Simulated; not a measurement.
A (111) superlattice of 4 double layers of ZnTe and 5 of CdTe (both in the zinc blende type), in-plane lattice that of CdTe; the cell holds Zn4Te9Cd5. The layers are 13.8 Å (ZnTe) and 19.1 Å (CdTe) thick, and the averaged potential energy of an electron has a slope of -2.4 MV/cm × e in ZnTe.

The numbers are results of PBE (plane waves to 420 eV, PAW), not measurements. Spin–orbit coupling is left out. Its k-point mesh 6×6×1, Fermi–Dirac width 0.01 eV.

**Question.** What slope does periodicity ask of CdTe, and what drop builds up across ZnTe?

**Answer.** The potential must return over a period, so the slope in CdTe is −(-2.4) × 13.8 / 19.1 = +1.7 MV/cm × e if the steps at the two interfaces cancel; the supercell shows +1.6. The drop across ZnTe is 0.33 eV.
